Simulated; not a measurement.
Starting structure for a constructed model of the (111) surface of fcc Pd, p(2x2) layer of I, one a cell, on the site that continues the host's stacking (bottom of the slab: a bare face, its two planes held).

```yaml
crystal:
  lattice:
    - [5.57722, 0.00000, 0.00000]
    - [-2.78861, 4.83001, 0.00000]
    - [0.00000, 0.00000, 30.00000]
  atoms:
    - { symbol: Pd, position: [0.16667, 0.83333, 0.27006] }
    - { symbol: Pd, position: [0.16667, 0.33333, 0.27006] }
    - { symbol: Pd, position: [0.66667, 0.83333, 0.27006] }
    - { symbol: Pd, position: [0.66667, 0.33333, 0.27006] }
    - { symbol: Pd, position: [0.33333, 0.66667, 0.34595] }
    - { symbol: Pd, position: [0.33333, 0.16667, 0.34595] }
    - { symbol: Pd, position: [0.83333, 0.66667, 0.34595] }
    - { symbol: Pd, position: [0.83333, 0.16667, 0.34595] }
    - { symbol: Pd, position: [0.50000, 0.50000, 0.42185] }
    - { symbol: Pd, position: [0.50000, 0.00000, 0.42185] }
    - { symbol: Pd, position: [0.00000, 0.50000, 0.42185] }
    - { symbol: Pd, position: [0.00000, 0.00000, 0.42185] }
    - { symbol: Pd, position: [0.66667, 0.33333, 0.49775] }
    - { symbol: Pd, position: [0.66667, 0.83333, 0.49775] }
    - { symbol: Pd, position: [0.16667, 0.33333, 0.49775] }
    - { symbol: Pd, position: [0.16667, 0.83333, 0.49775] }
    - { symbol: Pd, position: [0.83333, 0.16667, 0.57364] }
    - { symbol: Pd, position: [0.83333, 0.66667, 0.57364] }
    - { symbol: Pd, position: [0.33333, 0.16667, 0.57364] }
    - { symbol: Pd, position: [0.33333, 0.66667, 0.57364] }
    - { symbol: Pd, position: [0.00000, 0.00000, 0.64954] }
    - { symbol: Pd, position: [0.00000, 0.50000, 0.64954] }
    - { symbol: Pd, position: [0.50000, 0.00000, 0.64954] }
    - { symbol: Pd, position: [0.50000, 0.50000, 0.64954] }
    - { symbol: I, position: [0.16667, 0.83333, 0.72994] }
```

The numbers are results of PBE (plane waves to 420 eV, PAW), not measurements.

Model: 25-atom slab, 13.8 Å thick at the start, 8x8x1 mesh, Fermi-Dirac 0.1 eV, dipole correction, 8 atoms held, the rest relaxed; start symmetry kept, larger cells not searched; no spin, no spin-orbit, no U. Held atoms (counted from 1): 1, 2, 3, 4, 5, 6, 7, 8.

Question: Which atoms move most when this structure relaxes, how far, and what energy is gained?

Answer: the energy falls by 0.22 eV. It is one candidate, not shown to be the stable structure of the face. Moves over a fifth of the largest (Å, atoms counted from 1):

| atom | Δx | Δy | Δz |
|---|---|---|---|
| I25 | 0.00 | 0.00 | -0.28 |

Path of the relaxation:

| step | E − E_final (eV) | largest force component (eV/Å) |
|---|---|---|
| 1 | 0.221 | 1.233 |
| 2 | 0.018 | 0.451 |
| 3 | 0.009 | 0.371 |
| 4 | 0.000 | 0.016 |
| 5 | 0.000 | 0.016 |
